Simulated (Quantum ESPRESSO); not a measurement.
Troubleshooting Quantum ESPRESSO: a failed run on LaGaO3 (R-3c, 10 atoms in the cell). The aim is a self-consistent single point with DFT, PBEsol, plane waves, GBRV 1.5 ultrasoft (PBESOL) pseudopotentials.

Cell that was meant: a = 5.5286 Å, b = 5.5286 Å, c = 5.5286 Å, α = 60.79°, β = 60.79°, γ = 60.79°.

Part of the input:

```fortran
   ecutrho = 250,
   occupations = 'fixed',
   nbnd = 54,
   input_dft = 'scan',
/
&electrons
   conv_thr = 1.0d-10,
```

Log, with long lists cut:

```
 %%%%%%%%%%%%%%%%%%%%%%%%%%%%%%%%%%%%%%%%%%%%%%%%%%%%%%%%%%%%%%%%%%%%%%%%%%%%%%
     Error in routine set_dft_from_name (2):
     libxc needed for this functional
 %%%%%%%%%%%%%%%%%%%%%%%%%%%%%%%%%%%%%%%%%%%%%%%%%%%%%%%%%%%%%%%%%%%%%%%%%%%%%%

     stopping ...
```

Question: Read the log: what does the program object to, and what is the fix?

Answer: The fault is a functional that needs a library missing from this build. The functional is available through Libxc alone, and this build has none. To fix it, delete the `input_dft` line, so that the functional is taken from the pseudopotential files, here PBEsol as intended. A build with Libxc would get past this message, but the input would still ask for SCAN instead of PBEsol. The program stopped before any SCF iteration.

An input that runs soundly differs in these lines (not the only fix; some lines may just follow from the change or write a value another way):
```diff
-   input_dft = 'scan',
```

With that input, the run converged in 15 iterations: free energy E − TS -16719.7219 eV; top of the valence band (on the code's own zero) 11.18 eV; gap on the k-point mesh 3.31 eV; pressure -6.25 GPa; largest force (vector length) 0.005 eV/Å (DFT, PBEsol, plane waves, GBRV 1.5 ultrasoft (PBESOL) pseudopotentials).

On the sound input: the starting cell comes from a database of computed structures (which also holds hypothetical and non-ambient phases and stackings), without a prior relaxation at this level. With a pressure of about -6 GPa the cell is away from its equilibrium volume at this level.
